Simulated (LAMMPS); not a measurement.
Surface tension of liquid NiAl over temperature.

Method: classical MD, pair style eam/alloy, file NiAlH_jea.eam.alloy, run in LAMMPS.

```
T (K)  surface tension  excess energy
-----  ---------------  -------------
1900   1.03 ± 0.03 N/m       1.0 J/m²
2180   1.07 ± 0.02 N/m       1.1 J/m²
2560   1.07 ± 0.02 N/m       1.1 J/m²
```

Uncertainties are statistical and leave out the potential's own error.
